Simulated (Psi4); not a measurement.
Psi4 1.11, HF/def2-svp, scf_type pk: C#C[Si@H](C#C[SiH3])C=O, 14 atoms. The geometry is a generated start, not checked to be a minimum at this level.

| Quantity | Value |
|---|---|
| task | energy |
| method | scf |
| basis | def2-svp |
| memory | 7 GB |
| e_convergence | 1e-08 |
| d_convergence | 1e-07 |
| guess | auto, which took SAD (default) |
| diis_max_vecs | 10 (default) |
| scf_initial_accelerator | adiis (default) |
| basis functions | 150 |

```xyz
14

C     -2.7542    -1.9923     1.2453
C     -2.2239    -1.1757     0.5417
Si    -1.3856     0.1054    -0.5623
C      0.4908     0.0339    -0.3545
C      1.6844    -0.0174    -0.2164
Si     3.5389    -0.0997     0.0192
C     -2.0770     1.8394    -0.3389
O     -2.0656     2.3731     0.7623
H     -3.2213    -2.7142     1.8757
H     -1.6646    -0.3045    -1.9674
H      3.8799    -0.1996     1.4608
H      4.0939    -1.2854    -0.6823
H      4.1826     1.1165    -0.5398
H     -2.4783     2.3204    -1.2435
```

The reference run uses exact four-centre integrals (scf_type = pk). One run each, on a shared machine, so no times are given.

Settings tried, all else as in the reference:
- scf_type = dfdirj+link
- scf_type = dfdirj+cosx, cosx_radial_points_final = 25, cosx_spherical_points_final = 50
- scf_type = cd, cholesky_tolerance = 1e-05
- scf_type = dfdirj+cosx
- scf_type = mem_df
- scf_type = dfdirj+cosx, cosx_radial_points_final = 75, cosx_spherical_points_final = 302
- scf_type = cd, cholesky_tolerance = 1e-06
- scf_type = cd, cholesky_tolerance = 0.0001 (default)
- scf_type = cd, cholesky_tolerance = 0.001
- scf_type = dfdirj+snlink
- scf_type = cd, cholesky_tolerance = 0.01
- scf_type = dfdirj+cosx, cosx_radial_points_final = 50, cosx_spherical_points_final = 194

Question: Sort the settings: which keep to the reference within 0.10 meV/atom in energy, and which don't?

Answer: Within it: scf_type = cd, cholesky_tolerance = 1e-06; scf_type = dfdirj+cosx, cosx_radial_points_final = 50, cosx_spherical_points_final = 194; scf_type = dfdirj+cosx, cosx_radial_points_final = 75, cosx_spherical_points_final = 302; scf_type = cd, cholesky_tolerance = 1e-05. Outside: scf_type = dfdirj+link; scf_type = dfdirj+snlink; scf_type = mem_df; scf_type = dfdirj+cosx; scf_type = cd, cholesky_tolerance = 0.0001 (default); scf_type = cd, cholesky_tolerance = 0.001; scf_type = dfdirj+cosx, cosx_radial_points_final = 25, cosx_spherical_points_final = 50; scf_type = cd, cholesky_tolerance = 0.01.

| setting | energy against the reference |
|---|---|
| scf_type = cd, cholesky_tolerance = 1e-06 | +0.019 meV/atom |
| scf_type = dfdirj+cosx, cosx_radial_points_final = 50, cosx_spherical_points_final = 194 | −0.022 meV/atom |
| scf_type = dfdirj+cosx, cosx_radial_points_final = 75, cosx_spherical_points_final = 302 | −0.029 meV/atom |
| scf_type = cd, cholesky_tolerance = 1e-05 | +0.033 meV/atom |
| scf_type = dfdirj+link | −0.32 meV/atom |
| scf_type = dfdirj+snlink | −0.33 meV/atom |
| scf_type = mem_df | +0.35 meV/atom |
| scf_type = dfdirj+cosx | −0.37 meV/atom |
| scf_type = cd, cholesky_tolerance = 0.0001 (default) | −0.51 meV/atom |
| scf_type = cd, cholesky_tolerance = 0.001 | −2.2 meV/atom |
| scf_type = dfdirj+cosx, cosx_radial_points_final = 25, cosx_spherical_points_final = 50 | +32 meV/atom |
| scf_type = cd, cholesky_tolerance = 0.01 | +150 meV/atom |

Total energies are compared; such shifts often cancel in part in energy differences. The DFDIRJ builders fit J, which adds its shift to that of exchange. Psi4 runs the final COSX grid once, on the density of the start grid. Also tried and not ranked: scf_type = direct (same energy as a listed run). The tolerance is a choice made for this comparison.
